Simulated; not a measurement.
# AlN-ML (1×1) on MoS2 (1×1), started at antiparallel, shifted by (1/3,2/3) (MoS2 trigonal-prismatic (1H); facing N atop S, held by symmetry; AlN-ML a predicted or substrate-bound sheet, here free; layers strained to one cell)

Methods: PBE+D3(BJ) (plane waves to 420 eV, PAW); PBE (plane waves to 420 eV, PAW); r2SCAN (plane waves to 500 eV, PAW); PBE+D3(BJ) with spin-orbit coupling (plane waves to 420 eV, PAW); HSE06 (plane waves to 420 eV, PAW). Geometries and values that name no level are of the first. Values not marked SOC have no spin–orbit coupling; the runs are not spin-polarised; PBE gaps are too small against experiment. Its k-point mesh 12×12×1, Fermi–Dirac width 0.01 eV. HSE06 ran on meshes of its own (9×9×1); its edges and gaps are taken over the mesh and over extra points off it, mostly where PBE has its edges. A dipole correction is on.

The gap between facing atomic planes comes out as 3.48 Å. The step of the vacuum level across the stack (top less bottom) is -0.21 eV and the in-plane strain of AlN-ML against the same sheet relaxed alone is +1.0 %. The interaction energy of the frozen layers is -19.5 meV/Å², the interaction energy without the D3 term at this geometry is +3.5 meV/Å² and the interaction energy at r2SCAN, without a dispersion term, at this geometry is -2.0 meV/Å². The r2SCAN gap over the mesh and listed points off it is 1.51 eV and the spacing and interaction energy when relaxed at plain PBE (a flat surface, so the spacing is loose) is 4.4 Å and -0.6 meV/Å². The PBE gap over the mesh and listed points off it is 1.44 eV, direct and the valence and conduction edges under the vacuum level of the lower face is 5.59 and 4.15 eV. The HSE06 gap at the same geometry is 2.11 eV. The PBE+SOC gap at the same geometry is 1.44 eV and the valence and conduction offsets, upper less lower, from the shift of the potential inside the sheets is +0.30 and +1.34 eV. The pair of offsets from the separate layers' vacuum levels comes out as +0.65 and +1.70 eV and the alignment is type II (staggered).

```xyz
5
Lattice="3.1540 0.0000 0.0000 -1.5770 2.7314 0.0000 0.0000 0.0000 24.4700" Properties=species:S:1:pos:R:3 pbc="T T T"
S      1.5770     0.9105     8.9353
Mo     0.0000     1.8210    10.5024
S      1.5770     0.9105    12.0698
Al     0.0000     0.0000    15.5496
N      1.5770     0.9105    15.5629
```
